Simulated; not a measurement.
# CsSnI3, response to strain

The parent structure is CsSnI₃ in the cubic perovskite structure (space group Pm-3m, No. 221; a = 6.225 Å). Axes: x, y, z lie along the cube axes.

Strains are applied to the cell and any free atomic positions relax; under biaxial strain the out-of-plane vector relaxes too; under stress the whole cell relaxes.

The values are results of Kohn–Sham DFT with the r2SCAN functional, run with PAW and 500 eV plane waves, no spin-orbit coupling, earlier PAW set, not measurements.

Notes on the quantities. energy relative to the base: free energy F.

| variant | energy relative to the base | gap character | pressure | band gap | volume per atom |
|---|---|---|---|---|---|
| base | 0 meV/atom | – | 0.00 GPa | 0.46 eV | 48.25 Å³ |
| biaxial strain −1.65 %, plane normal [001], relaxed out of plane | +4.0 meV/atom | direct at A | 0.56 GPa | 0.21 eV | 46.87 Å³ |
| biaxial strain −0.17 %, plane normal [001], relaxed out of plane | 0.0 meV/atom | direct at A | 0.05 GPa | 0.44 eV | 48.12 Å³ |
| biaxial strain +1.55 %, plane normal [111], relaxed out of plane | +1.6 meV/atom | direct at T | -0.22 GPa | 0.48 eV | 48.89 Å³ |
| isotropic strain −5.83 % | +99 meV/atom | – | 4.8 GPa | zero | 40.29 Å³ |
| uniaxial stress, 0.5 GPa tension along x | +1.0 meV/atom | direct at A | – | 0.44 eV | 48.75 Å³ |
| tensor shear ε_xy = −3.72 % | +4.5 meV/atom | direct at T | 0.03 GPa | 0.39 eV | 48.18 Å³ |
| tensor shear ε_yz = −1.15 % | +0.4 meV/atom | direct at T | 0.00 GPa | 0.44 eV | 48.24 Å³ |
| uniaxial stress, 2 GPa tension along z | +26 meV/atom | direct at A | – | 0.35 eV | 51.14 Å³ |

A case with no gap was solved on a k-mesh chosen for an insulator, which is coarse for it. With I present, leaving out spin-orbit coupling can change the band edges. Beyond what the load breaks, stability against distortions was not tested. All final runs are without spin polarisation. Many cubic perovskites are stable only at high temperature; tilts and polar distortions were not tested. A zero or small gap of CsSnI3 under biaxial strain −1.65 %, plane normal [001], relaxed out of plane and CsSnI3 under isotropic strain −5.83 % can be the functional's error rather than a property of the material. Labels are those of the standard path for the cell's own space group.
